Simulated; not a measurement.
Response to strain in BaZrO3

Consider BaZrO₃ in the cubic perovskite structure (space group Pm-3m, No. 221; a = 4.227 Å). Axes: x, y, z lie along the cube axes.

Strains are applied to the cell and any free atomic positions relax.

Computed with PBE, no SOC.

Notes on the quantities. energy relative to the base: free energy F.

```tsv
variant	energy relative to the base	band gap	smallest direct gap
base	0 meV/atom	3.18 eV	3.40 eV
tensor shear ε_xy = +1.00 %	+1.6 meV/atom	3.10 eV	3.30 eV
tensor shear ε_xy = +0.33 %	+0.2 meV/atom	3.15 eV	3.37 eV
tensor shear ε_xy = +0.67 %	+0.7 meV/atom	3.12 eV	3.33 eV
tensor shear ε_xy = +1.33 %	+2.8 meV/atom	3.07 eV	3.26 eV
tensor shear ε_xy = +1.67 %	___	___	___
```

**Question.** Complete the table.

**Answer.** 
- tensor shear ε_xy = +1.67 %, energy relative to the base: +4.4 meV/atom
- tensor shear ε_xy = +1.67 %, band gap: 3.04 eV
- tensor shear ε_xy = +1.67 %, smallest direct gap: 3.22 eV

Stability against distortions was not tested.
